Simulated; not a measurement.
## Response to strain in Na3Sb

Take Na$_{3}$Sb (space group P6_3/mmc, No. 194; a = 5.312 Å, c = 9.453 Å) as the base.

Strains are applied to the cell and any free atomic positions relax.

Calculations: PBEsol (PAW; 420 eV plane waves; no SOC).

```tsv
isotropic strain (%)	band gap (eV)
-3	0.66
-2.25	0.60
-1.5	0.54
-0.75	?
0	0.43
```

**Question.** Fit E_g = E₀ + Dε (ε in %) to the rows shown and predict the withheld row.

**Answer.** Least squares on the printed values gives E₀ = 0.43 eV, D = -76.6 meV per % of strain (largest residual 0.00 eV); this predicts 0.49 eV, and the run gives 0.48 eV, in agreement.

Spin-orbit coupling, missing from the scalar runs, can matter with Sb. Stability against distortions was not tested.
